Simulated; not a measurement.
Substrate model: C(100) 2x1 dimer surface, 2 rows of 3 dimers, 6 layers, bottom layer H-capped and fixed, every top atom capped by H; cell 10.1 x 7.5 Å; about 4 Å thick over the host's atoms, 24 atoms held. All values below come from PBE-D3(BJ) (plane waves to 420 eV, PAW). Sampling: 1x2x1 k points. The slab states were run without spin polarisation. Slab thickness, cell and mesh are as stated and are not converged limits. All energies are electronic energies at 0 K, without vibrations. Each state was relaxed from one prepared geometry.

One SiH2 a cell is brought to C(100)-2x1:H. Relaxed result near the molecule:

```
atom    x (Å)  y (Å)  z (Å)
------  -----  -----  -----
H(14)   3.135  8.171  7.372
H(46)   3.129  5.660  7.373
H(62)   8.158  8.173  7.374
H(63)   5.673  8.168  7.372
H(79)   5.672  3.154  7.372
C(80)   6.106  5.660  6.326
H(94)   8.150  5.658  7.376
H(95)   5.630  5.625  7.359
Si(c0)  5.537  5.638  9.268
H(c1)   4.582  6.826  9.053
H(c2)   6.757  6.573  9.276
```

### Question
What is the adsorption energy against the free SiH2 and the slab before, and how much of it is dispersion?

### Answer
-0.60 eV (negative: bound); the D3 term gives -0.31 eV of it. Its closest contacts to the rest of the cell: Si(c0)...H(95) 1.91 Å, H(c1)...H(95) 2.33 Å, H(c1)...H(63) 2.41 Å.
